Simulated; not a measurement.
MoSi2 (C11b type), cell Si36Mo18, begun in the crystal structure, held near 7 GPa [in the run: it stayed crystalline; mean temperature 309 K (target 300 K)]; MD at a mean temperature of 309 K and a mean pressure of 7.0 GPa, 2.5 ps sampled (in preparation the cell's angles were held), k-points: 2x2x2 mesh shifted by half a step, no spin polarisation or spin-orbit coupling.

Prepared at the same level. On the run's last frame a denser k-mesh moved the forces by 0.049 eV/Å rms, the static pressure by 0.14 GPa and the free energy by 3 meV/atom, which is about how far such values are converged. Warnings of the run: stress scf threshold loose, symmetry auto disabled.

Problem. What is the computed volume per atom; coordination of Si (bonds up to Mo-Si 3.30, Si-Si 2.90 Å) (PBE)?

Solution. 
| Property | Value |
|---|---|
| volume per atom | 13.2 Å³ |
| coordination of Si (bonds up to Mo-Si 3.30, Si-Si 2.90 Å) | 10.00 (10-fold 100 %) |
